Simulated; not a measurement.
The reference is GeSe in the GeS type structure (space group Pnma, No. 62; a = 10.520 Å, b = 3.824 Å, c = 4.143 Å; layered, stacked along the Cartesian x axis). Axes: x, y, z lie along a, b, c of the conventional cell.

Calculations: PBEsol-D3(BJ) (PAW; 420 eV plane waves; no SOC).

For the base:

- Band gap: 0.11 eV

Modification: uniaxial stress, 1 GPa tension along x; all other stress components relax to zero.

Task: How does this affect the energy relative to the base?

Result: The energy rises by 0.9 meV/atom.

Task: What happens to the band gap?

Result: The band gap changes from 0.11 eV to zero.

Load acts through the strain it causes; cell and atoms are relaxed under it. Beyond what the load breaks, stability against distortions was not tested. All final runs are without spin polarisation. Gaps under 0.05 eV, about the width of the smearing, are given as zero. The zero or small gap of GeSe can change with the level of theory.
